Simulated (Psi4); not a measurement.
Psi4 1.11, B3LYP/def2-svp: O=[S](=O)C(F)(F)F, charge -1, multiplicity 1, 7 atoms. The geometry is a generated start, not checked to be a minimum at this level.

| Property | Value |
|---|---|
| task | energy |
| method | b3lyp |
| basis | def2-svp |
| memory | 3 GB |
| maxiter | 100 |
| keys of the molecule block | symmetry c1 |
| scf_type | df (default) |
| e_convergence | 1e-06 (default) |
| d_convergence | 1e-06 (default) |
| dft_radial_points | 75 (default) |
| dft_spherical_points | 302 (default) |
| basis functions | 102 |
| grid points | 149263 |

```xyz
7

O      1.5197    -1.3865     0.3476
S      1.2722    -0.1783    -0.4479
O      1.8397     1.0393     0.1495
C     -0.7564     0.0955    -0.0594
F     -1.1706    -0.3280     1.1553
F     -1.2047     1.3752    -0.1795
F     -1.4999    -0.6172    -0.9656
```

Charge -1 and multiplicity 1 are set for this test and not shown to be the ground state.

With the defaults (diis = true, scf_initial_accelerator = adiis, damping_percentage = 0, soscf = false, soscf_start_convergence = 0.01, diis_max_vecs = 10, guess = auto, which took SAD) it converges in 10 SCF iterations. One run each on 2 threads, with these changes:
- guess = sadno
- soscf = true, soscf_start_convergence = 0.001
- diis = false, scf_initial_accelerator = none, damping_percentage = 60
- damping_percentage = 60
- guess = sapgau
- scf_initial_accelerator = ediis
- diis_max_vecs = 3
- guess = modhuckel
- guess = huckel

Problem. Name the settings that don't reach the solution of the defaults.

Solution. No convergence: diis = false, scf_initial_accelerator = none, damping_percentage = 60 (the run ends without SCF convergence in 100 iterations). The rest reach the solution of the defaults.

| setting | SCF iterations | JK calls | end |
|---|---|---|---|
| soscf = true, soscf_start_convergence = 0.001 | 7 | 18 | same solution |
| the defaults | 10 | 11 | same solution |
| guess = sapgau | 10 | 10 | same solution |
| scf_initial_accelerator = ediis | 10 | 11 | same solution |
| guess = modhuckel | 12 | 37 | same solution |
| guess = huckel | 12 | 37 | same solution |
| guess = sadno | 12 | 12 | same solution |
| diis_max_vecs = 3 | 16 | 17 | same solution |
| damping_percentage = 60 | 82 | 83 | same solution |
| diis = false, scf_initial_accelerator = none, damping_percentage = 60 | 100 | 101 | no convergence |

An SOSCF iteration holds several JK calls; a Hückel guess adds calls on atoms.
